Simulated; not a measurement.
## Pressure series in LaFeAsO

The reference is LaFeAsO (space group P4/nmm, No. 129; a = 3.9664 Å, c = 8.4764 Å; non-magnetic).

Cell and atoms are relaxed at each pressure.

Calculations: unnamed code, PBEsol, PAW, cutoff 420 eV, no spin-orbit coupling.

| case | volume per atom | c/a ratio |
|---|---|---|
| base | 16.67 Å³ | 2.137 |
| pressure −2 GPa | … | … |
| pressure −1 GPa | 16.84 Å³ | 2.145 |
| pressure 0.3 GPa | 16.62 Å³ | 2.134 |
| pressure 0.7 GPa | 16.56 Å³ | 2.132 |
| pressure 1.5 GPa | 16.43 Å³ | 2.126 |
| pressure 3 GPa | 16.21 Å³ | 2.115 |
| pressure 5 GPa | 15.94 Å³ | 2.100 |
| pressure 7.5 GPa | 15.63 Å³ | 2.084 |
| pressure 10 GPa | 15.35 Å³ | 2.066 |

### Question
Fill in the withheld entries from the trend.

### Answer

- pressure −2 GPa, volume per atom: 17.02 Å³
- pressure −2 GPa, c/a ratio: 2.153

Load acts through the strain it causes; cell and atoms are relaxed under it. Whether these cells are dynamically stable was not tested. No other phases were tried under pressure. Seeded moments were not kept for the base. No Hubbard U is applied and the magnetic state is the run's own (LaFeAsO not spin-polarised; LaFeAsO non-magnetic); this leaves out the stripe antiferromagnetic order that LaFeAsO has at low temperature, so volumes and c/a ratios can be off. The base started in P2_1/c and relaxed to P4/nmm at this level. All final runs are without spin polarisation.
